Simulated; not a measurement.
Cell and atoms of liquid or glassy (it is in mid-quench) Nb₂₄O₂₄: The frame is taken from the quench, at a set temperature of 1885 K (mean kinetic temperature of the ramp that ends there 2132 K), run with the CHGNet potential and a short-range wall. O atoms were pushed apart under 1.9 Å during the dynamics, to hinder bonds among them. The volume is set by the preparation, not predicted. It is a model cell: composition and starting density were chosen by hand, and all elements were melted together. Formal charges leave 72 electrons over. Levels lie close to the Fermi energy in this frame, and no moments were tried. The stretch lasted under a few ps.

```
NbO
1.0
    8.67463     0.00000     0.00000
    0.00000     8.67463     0.00000
    0.00000     0.00000     8.67463
Nb O
24 24
Cartesian
  2.78110   0.58091   7.67898
  2.72728   4.74489   3.45669
  2.74036   2.30391   2.03804
  7.30932   5.26637   7.92043
  8.57476   1.92913   1.75574
  2.24723   6.53950   8.41973
  8.20920   7.27997   1.00139
  8.25875   8.66912   4.09251
  8.61146   3.96343   4.07900
  1.85683   2.86643   7.08888
  6.84282   2.28621   8.27026
  4.84774   8.11751   1.12183
  1.78767   5.34653   6.01724
  7.96348   8.46610   6.98931
  2.10775   8.44610   5.04508
  6.11317   3.96157   6.01840
  4.55957   6.69708   7.17241
  5.20264   0.87950   6.39035
  6.06665   3.37557   2.90628
  4.85768   1.31723   3.56081
  0.29715   4.29425   1.34155
  2.47951   7.89304   2.50940
  4.60918   4.70811   0.78996
  5.13490   6.25866   3.53506
  3.19456   1.97252   6.08797
  0.07270   5.50117   2.75576
  2.13631   6.21976   1.60574
  2.72903   7.15438   6.66420
  5.32977   7.49887   5.41351
  6.85869   7.48176   3.06445
  0.79720   8.10769   8.55272
  8.21773   4.22238   6.03547
  3.38084   4.46106   7.86688
  4.05200   4.78348   5.28331
  6.96347   1.66862   6.40321
  6.03446   6.26878   0.69537
  0.45573   7.11875   5.44456
  5.16147   2.41764   5.03706
  2.80617   1.06269   3.78301
  0.07244   1.82636   3.80711
  6.83365   0.11863   0.19287
  6.58112   5.04146   4.08526
  6.76452   1.32482   2.50817
  6.43465   3.64977   0.84873
  2.26231   0.75986   0.97440
  1.00211   1.09207   6.88601
  1.77034   3.73568   4.89323
  0.11911   3.09531   8.39764
```

All values below come from PBE, scalar-relativistic without spin-orbit coupling (plane waves to 420 eV, PAW). Sampling: one k-point at (1/4, 1/4, 1/4); Fermi-Dirac width 0.1 eV; no spin polarisation. One k-point is coarse where levels lie close to the Fermi energy, as here: forces can move by some tenths of an eV/Å on a denser mesh.

Q: What static pressure (without the ions' kinetic part) does the frame have on this sampling and cutoff?

A: 3.24 GPa

Q: Give the DFT forces beside those of the CHGNet potential, and the mean absolute difference of the components.

A: 
| atom | Fx | Fy | Fz | Fx CHGNet | Fy CHGNet | Fz CHGNet |
|---|---|---|---|---|---|---|
| Nb1 | 1.45 | -1.15 | 2.01 | 1.04 | -1.85 | 1.81 |
| Nb2 | 1.34 | 1.44 | -1.56 | 0.56 | 1.71 | -1.53 |
| Nb3 | 1.44 | 0.93 | 0.10 | 0.85 | 0.88 | -0.02 |
| Nb4 | 0.00 | 0.15 | 0.28 | 0.13 | 0.11 | 0.25 |
| Nb5 | 0.88 | -2.03 | -0.11 | -0.05 | -1.90 | 0.08 |
| Nb6 | -1.60 | -2.44 | 1.84 | -1.32 | -1.91 | 1.05 |
| Nb7 | -2.50 | -1.29 | 2.19 | -2.58 | -1.36 | 2.53 |
| Nb8 | -1.77 | -1.70 | -1.01 | -1.19 | -1.36 | -1.22 |
| Nb9 | -1.13 | 0.36 | 0.08 | -1.31 | -0.53 | -0.73 |
| Nb10 | -0.66 | 3.04 | 0.70 | -1.39 | 4.04 | 1.40 |
| Nb11 | -1.10 | -2.15 | 0.80 | 0.05 | -1.89 | 0.40 |
| Nb12 | 1.54 | -0.58 | -1.94 | 0.99 | -0.47 | -0.73 |
| Nb13 | -0.37 | 3.19 | -0.93 | -0.14 | 1.32 | -0.47 |
| Nb14 | 0.89 | -0.88 | -0.44 | 0.44 | -0.01 | -0.18 |
| Nb15 | 0.01 | -1.05 | 0.59 | -0.27 | -0.40 | 2.10 |
| Nb16 | -0.80 | 0.05 | -1.09 | -0.72 | -0.38 | -1.54 |
| Nb17 | 3.56 | -1.30 | 0.32 | 3.27 | -1.18 | -0.08 |
| Nb18 | -1.81 | -1.14 | -1.35 | -2.06 | -2.18 | -0.94 |
| Nb19 | -0.13 | 1.14 | -1.07 | -0.12 | 0.30 | -0.40 |
| Nb20 | -0.59 | -4.30 | -1.78 | -0.21 | -3.01 | -2.44 |
| Nb21 | 2.38 | 0.91 | -0.67 | 1.64 | 0.96 | -1.86 |
| Nb22 | 0.85 | 0.60 | 0.57 | 0.75 | 1.62 | 0.58 |
| Nb23 | 0.26 | 0.15 | -0.50 | -0.52 | 0.29 | -0.02 |
| Nb24 | 0.24 | 2.32 | 1.69 | -0.53 | 1.10 | 0.49 |
| O25 | 0.75 | -1.81 | 1.72 | 1.36 | -1.84 | 0.30 |
| O26 | -0.43 | 1.07 | 1.26 | -0.58 | 2.18 | 1.40 |
| O27 | -0.57 | -2.32 | 2.71 | -0.56 | -2.99 | 3.38 |
| O28 | -0.94 | 1.82 | -4.04 | -0.56 | 1.84 | -4.03 |
| O29 | -0.84 | 0.18 | 0.52 | -0.60 | -0.24 | 0.22 |
| O30 | 0.29 | -0.02 | -0.64 | 0.72 | -0.34 | -0.38 |
| O31 | -0.53 | -0.33 | -1.06 | 0.50 | -0.09 | -2.24 |
| O32 | 0.04 | 1.32 | 0.89 | 0.35 | 1.04 | 1.45 |
| O33 | -1.21 | 0.70 | 0.65 | -1.41 | 0.59 | -0.34 |
| O34 | 0.13 | 1.60 | -0.57 | 0.18 | 1.59 | -0.38 |
| O35 | 3.00 | -0.20 | -0.45 | 2.60 | 0.83 | -0.97 |
| O36 | 0.34 | 0.76 | -0.88 | 0.39 | 0.80 | -0.49 |
| O37 | -0.40 | 1.31 | 0.26 | -0.40 | 0.31 | 0.21 |
| O38 | 1.36 | 2.17 | -0.17 | 1.21 | 2.28 | 0.40 |
| O39 | -0.10 | 0.77 | -1.74 | 0.10 | 0.75 | -0.85 |
| O40 | 0.31 | 0.92 | 1.38 | 0.79 | 1.02 | 1.23 |
| O41 | 0.93 | 0.13 | -0.44 | 0.32 | -0.36 | 0.07 |
| O42 | 0.18 | -1.44 | 0.52 | 0.48 | -0.55 | 0.85 |
| O43 | -2.00 | 0.89 | 0.95 | -0.82 | 0.87 | 1.01 |
| O44 | -0.97 | 2.63 | 1.25 | -0.32 | 2.41 | 1.67 |
| O45 | 0.14 | 0.14 | 0.85 | 0.11 | 0.23 | 0.55 |
| O46 | -1.66 | -0.31 | -1.29 | -1.83 | -0.95 | -1.70 |
| O47 | 0.24 | -2.74 | 0.96 | 0.43 | -2.36 | 0.73 |
| O48 | -0.42 | -1.49 | -1.34 | 0.21 | -0.94 | -0.64 |
(forces in eV/Å)
Mean absolute difference 0.458 eV/Å against an r.m.s. DFT component of 1.38 eV/Å.
